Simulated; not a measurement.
A periodic model of liquid or glassy (it is in mid-quench) Ta27N22: The frame is taken from the quench, at a set temperature of 2392 K (mean kinetic temperature of the ramp that ends there 2735 K), run with the CHGNet potential and a short-range wall. N atoms were pushed apart under 1.9 Å during the dynamics, to hinder bonds among them. The volume is set by the preparation, not predicted. It is a model cell: composition and starting density were chosen by hand, and all elements were melted together. Formal charges leave 69 electrons over. Levels lie close to the Fermi energy in this frame, and no moments were tried. The stretch lasted under a few ps.

```xyz
49
Lattice="8.6027 0.0000 0.0000 0.0000 8.6027 0.0000 0.0000 0.0000 8.6027" Properties=species:S:1:pos:R:3 pbc="T T T"
Ta     1.5162     6.0822     1.0910
Ta     5.9120     0.9474     1.6332
Ta     7.6391     0.0707     4.8413
Ta     3.5762     1.9015     0.5800
Ta     4.3474     7.4183     8.0774
Ta     1.5669     7.1018     6.6127
Ta     6.9663     1.1169     7.3673
Ta     4.7444     4.7299     7.2347
Ta     4.3542     8.3353     5.1466
Ta     0.5368     0.6561     1.5115
Ta     6.6877     5.8966     5.2999
Ta     1.7225     1.2657     7.3392
Ta     7.3560     3.3298     1.0350
Ta     7.9609     3.9590     6.3745
Ta     6.1390     2.7812     3.9868
Ta     1.6089     8.1312     3.9513
Ta     1.2459     3.3104     1.3081
Ta     0.3200     2.6649     3.9104
Ta     6.6253     6.9920     2.6922
Ta     4.5076     4.9603     1.6425
Ta     3.0596     2.8947     3.9373
Ta     3.5806     8.2638     2.1167
Ta     4.8637     2.3311     6.0990
Ta     2.2386     4.0232     7.1079
Ta     3.3394     5.6198     4.2496
Ta     7.1968     6.5253     8.4168
Ta     0.6417     5.2906     3.6738
N      7.6126     1.0561     2.8728
N      3.8029     0.8218     7.1052
N      0.1993     0.0836     7.2580
N      5.2908     5.7340     3.5253
N      8.4865     6.9757     4.8798
N      5.9397     8.2461     3.8544
N      5.0810     6.8915     1.2761
N      6.1152     2.9178     7.4658
N      0.7783     5.7425     7.7858
N      4.1709     4.0448     5.3112
N      7.9106     2.0011     5.7209
N      3.2037     4.3185     0.3107
N      2.8567     4.4926     2.6924
N      1.5170     4.3060     4.9103
N      4.5614     6.3874     6.1865
N      8.1593     7.5664     1.1119
N      5.4361     2.9455     1.7283
N      6.5408     7.7262     6.8380
N      1.7481     1.7321     2.7227
N      8.2832     4.4141     2.2874
N      2.3274     8.4486     0.3471
N      2.4064     1.1004     5.3297
```

Computed with PBE, scalar-relativistic without spin-orbit coupling (plane waves to 420 eV, PAW). Sampling: one k-point at (1/4, 1/4, 1/4); Fermi-Dirac width 0.1 eV; no spin polarisation, though the count of electrons is odd. One k-point is coarse where levels lie close to the Fermi energy, as here: forces can move by some tenths of an eV/Å on a denser mesh.

Task: What static pressure (without the ions' kinetic part) does the frame have on this sampling and cutoff?

Result: 7.21 GPa

Task: List the forces that the calculation returns.

Result: 
```tsv
atom	Fx	Fy	Fz
Ta1	1.25	1.93	-0.58
Ta2	0.64	0.03	-0.02
Ta3	-1.64	4.42	1.24
Ta4	0.85	0.10	-1.02
Ta5	-0.73	2.79	-1.76
Ta6	-0.19	0.86	0.66
Ta7	2.07	-3.53	2.47
Ta8	1.48	-0.17	2.15
Ta9	-0.77	0.12	1.59
Ta10	-0.34	-0.22	-0.98
Ta11	-1.66	2.44	-0.77
Ta12	1.60	0.67	-1.67
Ta13	-4.61	-0.43	-3.33
Ta14	-0.04	-1.72	2.58
Ta15	1.16	0.94	-3.67
Ta16	0.59	0.87	1.22
Ta17	4.25	0.69	-1.80
Ta18	-1.64	-2.94	0.76
Ta19	1.86	-2.68	-2.18
Ta20	2.19	0.00	-0.18
Ta21	-0.36	-3.05	-0.26
Ta22	-0.43	-2.00	-0.17
Ta23	-4.58	-1.67	1.98
Ta24	-1.52	0.97	-1.21
Ta25	1.45	2.49	3.50
Ta26	-0.44	-0.76	-2.35
Ta27	-3.37	6.31	-0.03
N28	-0.44	1.79	1.53
N29	2.15	-0.89	1.19
N30	-0.41	-1.35	-0.75
N31	1.19	-2.24	0.94
N32	2.11	-2.63	-0.73
N33	-3.10	1.49	1.25
N34	1.14	1.88	-0.01
N35	1.01	2.98	1.48
N36	-0.90	-1.27	-0.34
N37	-0.31	-1.10	0.23
N38	0.18	1.06	-2.06
N39	-0.58	-0.92	-2.21
N40	-2.22	0.27	-0.29
N41	2.76	-3.85	4.89
N42	-0.41	2.21	-2.00
N43	0.14	-2.11	1.40
N44	-0.77	0.13	0.65
N45	-0.54	-0.45	0.05
N46	1.84	-1.14	-0.41
N47	-0.03	-0.40	0.03
N48	0.73	0.39	0.61
N49	-0.59	-0.33	-1.59
```
(forces in eV/Å)
